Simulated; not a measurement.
Response to strain in SiC

Start from SiC in the zinc blende structure (space group F-43m, No. 216; a = 4.380 Å). Axes: x, y, z lie along the cube axes.

Strains are applied to the cell and any free atomic positions relax; under biaxial strain the out-of-plane vector relaxes too.

Level of theory: PBE (PAW; 420 eV plane waves; no spin-orbit coupling).

Candidates:
(a) biaxial strain −1.50 %, plane normal [001], relaxed out of plane
(b) biaxial strain −2.50 %, plane normal [001], relaxed out of plane
(c) biaxial strain +3.00 %, plane normal [001], relaxed out of plane

Base values:

The band gap is 1.37 eV.

Order them by band gap, lowest first.

(c) biaxial strain +3.00 %, plane normal [001], relaxed out of plane (0.92 eV), (b) biaxial strain −2.50 %, plane normal [001], relaxed out of plane (1.12 eV), (a) biaxial strain −1.50 %, plane normal [001], relaxed out of plane (1.22 eV)

Gaps are read on the SCF mesh and a high-symmetry path. No phonon test of stability was made.
